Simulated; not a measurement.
Base system: Cu$_{3}$N (space group Pm-3m, No. 221).

```yaml
crystal:
  lattice:
    - [3.78721, 0.00000, 0.00000]
    - [0.00000, 3.78721, 0.00000]
    - [0.00000, 0.00000, 3.78721]
  atoms:
    - { symbol: N, position: [0.00000, 0.00000, 0.00000] }
    - { symbol: Cu, position: [0.50000, 0.00000, 0.00000] }
    - { symbol: Cu, position: [0.00000, 0.00000, 0.50000] }
    - { symbol: Cu, position: [0.00000, 0.50000, 0.00000] }
```

Cartesian axes are those of the cell as printed.

Computed with r2SCAN (PAW, spin-orbit coupling left out).

Base values:

| Quantity | Value |
|---|---|
| Band gap | 0.23 eV |

Now apply this change: biaxial strain +1.36 %, plane normal [110], relaxed out of plane (Cartesian); in-plane vectors clamped, the third vector and the atoms free.

**Question.** What does the calculation give for the energy relative to the base, ratio −ε⊥/ε∥ and band gap after the change?

**Answer.** The energy grows by 2.6 meV/atom; the ratio −ε⊥/ε∥ is 1.07; the band gap decreases by 0.036 eV to 0.20 eV.

Whether these cells are dynamically stable was not tested. All final runs are without spin polarisation. The zero or small gap of Cu3N can change with the level of theory.
